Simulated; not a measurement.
## Pb, response to strain

Base system: Pb in the fcc (Cu type) structure (space group Fm-3m, No. 225; a = 5.0339 Å). Axes: x, y, z lie along the cube axes.

Strains are applied to the cell and any free atomic positions relax; under biaxial strain the out-of-plane vector relaxes too.

All numbers come from PBE (PAW; 420 eV plane waves; spin-orbit coupling left out).

Notes on the quantities. pressure: mean of the normal stresses, compression positive; energy relative to the base: free energy F.

| variant | pressure | energy relative to the base | space group | volume per atom |
|---|---|---|---|---|
| base | 0.0 GPa | 0 meV/atom | Fm-3m (No. 225) | 31.89 Å³ |
| biaxial strain −0.81 %, plane normal [110], relaxed out of plane | 0.3 GPa | +0.7 meV/atom | Immm (No. 71) | 31.66 Å³ |
| isotropic strain −2.95 % | 4.6 GPa | +36 meV/atom | Fm-3m (No. 225) | 29.15 Å³ |
| isotropic strain +1.26 % | -1.4 GPa | +5.4 meV/atom | Fm-3m (No. 225) | 33.11 Å³ |
| uniaxial strain ε_zz = −2.18 % | 1.0 GPa | +2.5 meV/atom | I4/mmm (No. 139) | 31.20 Å³ |
| uniaxial strain ε_zz = −2.15 % | 0.9 GPa | +2.4 meV/atom | I4/mmm (No. 139) | 31.20 Å³ |

Without a gap, meshes like the base's 16×16×16 leave anisotropic stresses uncertain by several tenths of a GPa, and small strain energies with them. Whether these cells are dynamically stable was not tested.
